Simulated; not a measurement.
Base system: ScCo in the CsCl type structure (space group Pm-3m, No. 221; non-magnetic).

ScCo is modelled in the cubic space group Pm-3m (No. 221), the CsCl type structure, Pearson symbol cP2. Lattice parameters: a = b = c = 3.072 Å, α = β = γ = 90.00°. Sc on 1b sees 8 Co at 2.660 Å and 6 Sc at 3.072 Å. Co on 1a sees 8 Sc at 2.660 Å and 6 Co at 3.072 Å. (Neighbours: up to the widest gap in distance over summed covalent radii, below 1.35, at either atom.)

Computed with plane-wave PAW DFT at the PBEsol level (unnamed code 420 eV), no SOC.

One change was made to it. Results:

```tsv
quantity	base	after
density	5.95 g/cm³	6.16 g/cm³
shortest interatomic distance	2.660 Å	2.629 Å
```

**Question.** Which of these changes matches the shifts?
A) pressure 5 GPa
B) pressure 10 GPa
C) pressure −1 GPa
D) pressure 0.7 GPa
E) pressure 0.3 GPa

**Answer.** A, pressure 5 GPa. For comparison, the density in the other runs: pressure −1 GPa gives 5.91 g/cm³; pressure 0.7 GPa gives 5.98 g/cm³; pressure 0.3 GPa gives 5.97 g/cm³; pressure 10 GPa gives 6.36 g/cm³.

Load acts through the strain it causes; cell and atoms are relaxed under it. No phonon test of stability was made. Competing high-pressure phases were not computed. Starting moments died away, wholly or in part, for the base; another magnetic solution may exist. The final runs are not spin-polarised.
